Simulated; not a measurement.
The parent structure is MnGaGe (space group P4/nmm, No. 129; a = 3.880 Å, c = 5.746 Å; ferromagnetic; a cell from a computed database, its experimental status unchecked).

The other end (x = 1) is MnZnGa (space group P4/nmm, No. 129; ferromagnetic; a hypothetical phase, not in the database extracts checked): 14.22 Å³/atom, gap zero; this end may not be an ambient phase.

Method: DFT with PBEsol, PAW potentials and a 420 eV plane-wave cutoff, no SOC.

Base values:

| Quantity | Result |
|---|---|
| Volume per atom | 14.42 Å³ |

One thing is altered: Zn replaces 25.0 % of the Ge, ordered in a cell of 12 atoms (starting symmetry P4mm) and fully relaxed.

Tabulated Pauling electronegativity and covalent radius: Ge 2.01, 1.20 Å; Zn 1.65, 1.22 Å.

Starting cell:

```xyz
12
Lattice="-3.8756 -3.8756 0.0000 -3.8756 3.8756 0.0000 0.0000 0.0000 -5.7392" Properties=species:S:1:pos:R:3 pbc="T T T"
Mn     0.0000     0.0000     0.0000
Mn    -3.8756     0.0000     0.0000
Mn    -1.9378    -1.9378     0.0000
Mn    -1.9378     1.9378     0.0000
Ga    -3.8756    -1.9378    -1.6804
Ga    -3.8756     1.9378    -1.6804
Ga    -5.8134     0.0000    -4.0588
Ga    -1.9378     0.0000    -4.0588
Ge    -3.8756    -1.9378    -4.1564
Zn    -3.8756     1.9378    -4.1564
Ge    -5.8134     0.0000    -1.5828
Ge    -1.9378     0.0000    -1.5828
```

Q: How does this affect the mixing energy and volume per atom?

A: The mixing energy is -0.01 eV/atom (to 0.01 eV only: unlike meshes or grids) (against an end that may be hypothetical); the volume per atom shrinks by 0.035 Å³ to 14.38 Å³.

The magnetic state is the one reached from the starting moments; the real material's order can differ, and small cells can't hold many antiferromagnetic ones. These are small ordered cells, not random alloys; other orderings at the same x differ. Stability against distortions was not tested.
